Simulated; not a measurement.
LaOF (P4/nmm), PBEsol, rigid bands. Band gap 4.61 eV, N_c = 6.49e20 cm⁻³ and N_v = 5.03e20 cm⁻³ at 300 K, conductivity masses along y (a = (4.04, 0.00, 0.00) Å; b = (0.00, 4.04, 0.00) Å; c = (0.00, 0.00, 5.78) Å) of 2.73 mₑ (electrons) and 1.69 mₑ (holes). Take k_BT = 0.02585 eV.

### Question
A film of it is 8 nm thick, with its normal along the direction named. Estimate the confinement energies in an infinite well.

### Answer
ħ²π²/(2m t²) = 0.376 eV·nm²/(m/mₑ × t²) gives 2.15 meV for electrons and 3.48 meV for holes, so the gap would widen to about 4.62 eV. Finite barriers and nonparabolic bands lower this, and with several valleys or bands the heaviest mass along the normal sets the lowest level, not this average.

### Question
Find the intrinsic carrier density and the intrinsic Fermi level.

### Answer
n_i = √(N_c N_v) exp(−E_g/2k_BT) = 5.71e20 × exp(−89.16) = 1.1e-18 cm⁻³. The level lies (k_BT/2) ln(N_v/N_c) = -3 meV from mid-gap (positive towards the conduction band). Each 0.1 eV added to the gap lowers n_i by a factor of 6.9.

### Question
What thermal injection velocity √(2k_BT/πm) limits a ballistic channel along the direction named?

### Answer
3.26e6 cm/s for electrons and 4.14e6 cm/s for holes, a ratio of √(m_h/m_e) = 0.787, for dilute carriers.

Rigid bands with the computed gap; masses take one relaxation time for all states. Spin-orbit coupling is left out; where it splits the top of the valence band, N_v and the p-type Seebeck coefficient come out somewhat high without it.

Computed structure with no diffraction record at hand here (it may be known, metastable or hypothetical): LaOF (P4/nmm).
